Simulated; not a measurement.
# Tl: response to strain

The reference is Tl in the hcp (Mg type) structure (space group P6_3/mmc, No. 194; a = 3.476 Å, c = 5.472 Å; relaxed with 0.1 eV smearing). Axes: x lies along a and z along c of the hexagonal cell.

Strains are applied to the cell and any free atomic positions relax.

Method: PBEsol, no spin-orbit coupling.

Notes on the quantities. pressure: mean of the normal stresses, compression positive; energy relative to the base: free energy F.

| case | largest internal atomic displacement | pressure | energy relative to the base |
|---|---|---|---|
| base | – | 0.0 GPa | 0 meV/atom |
| uniaxial strain ε_xx = −3.00 % | 0.034 Å | 1.2 GPa | +3.6 meV/atom |
| uniaxial strain ε_xx = −2.50 % | 0.028 Å | 1.0 GPa | +2.4 meV/atom |
| uniaxial strain ε_xx = −1.50 % | 0.017 Å | 0.5 GPa | +0.8 meV/atom |
| uniaxial strain ε_xx = −0.50 % | – | 0.2 GPa | +0.1 meV/atom |
| uniaxial strain ε_xx = +0.50 % | – | -0.2 GPa | +0.1 meV/atom |
| uniaxial strain ε_xx = +1.00 % | ___ | ___ | ___ |
| uniaxial strain ε_xx = +1.50 % | 0.016 Å | -0.5 GPa | +0.8 meV/atom |
| uniaxial strain ε_xx = +2.00 % | 0.021 Å | -0.6 GPa | +1.3 meV/atom |
| uniaxial strain ε_xx = +2.50 % | 0.026 Å | -0.8 GPa | +2.1 meV/atom |

**Question.** Fill in the withheld entries from the trend.

**Answer.** 
- uniaxial strain ε_xx = +1.00 %, largest internal atomic displacement: 0.011 Å
- uniaxial strain ε_xx = +1.00 %, pressure: -0.3 GPa
- uniaxial strain ε_xx = +1.00 %, energy relative to the base: +0.3 meV/atom

Stability against distortions was not tested.
